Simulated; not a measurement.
```
CELL_PARAMETERS angstrom
      7.84699     0.00074    -0.00025
      0.00064     6.78441    -0.00040
     -0.00021    -0.00038     6.42798
ATOMIC_POSITIONS crystal
  Zn 0.00911 0.33793 0.00623
  Zn 0.49006 0.33869 0.98945
  Zn 0.24890 0.83583 0.00585
  Zn 0.75087 0.82004 0.99006
  Zn 0.24197 0.15899 0.50719
  Zn 0.75932 0.17461 0.49109
  Zn 0.49030 0.67484 0.50850
  Zn 0.00929 0.65924 0.50754
  S  0.00667 0.33504 0.37489
  Se 0.49476 0.33488 0.37379
  S  0.24649 0.83413 0.37652
  Se 0.75294 0.82895 0.37444
  S  0.24716 0.16350 0.87589
  Se 0.75215 0.16857 0.87408
  S  0.49407 0.67016 0.87570
  S  0.00594 0.66459 0.87676
```

The mixing enthalpy is taken against the end members in the wurtzite type (which need not be the stable form of ZnS and ZnSe), relaxed in the same cell and mesh.

Levels used, each named beside its values: PBE (plane waves to 420 eV, PAW); HSE06 (plane waves to 420 eV, PAW). Geometries and values that name no level are of the first. No spin–orbit coupling; PBE gaps are too small against experiment. Its k-point mesh 3×4×4, Fermi–Dirac width 0.01 eV. HSE06 ran on meshes of its own (2×3×3); its edges and gaps are taken over the mesh and over extra points off it, mostly where PBE has its edges.

**Question.** Give the composition and order of this alloy cell, and its volume, bond lengths, mixing enthalpy and gap.

**Answer.** A 16-atom cell of Zn(S,Se) started in the wurtzite structure, site fractions S 0.625, Se 0.375, short-range order -0.07 among the nearest mixed sites of the first mixed sublattice (0 is random, a negative value favours unlike neighbours), space group P1 at the end.
| Property | Result |
|---|---|
| volume per atom | 21.39 Å³ |
| S–Zn bonds (within 1.22 times the sum of covalent radii) | 2.367 Å on average, from 2.348 to 2.383 (20) |
| Se–Zn bonds (within 1.22 times the sum of covalent radii) | 2.469 Å on average, from 2.462 to 2.479 (12) |
| mixing enthalpy per site of the mixed sublattice | 13 meV |
| departure of the mean lattice parameter from Vegard's line | under 0.15 %, inside the noise of the relaxations |
| PBE gap over the mesh and listed points off it | 1.70 eV |
| HSE06 gap (2×3×3 mesh) | 2.86 eV |
| gap bowing from this cell (HSE06) | 0.3 eV |
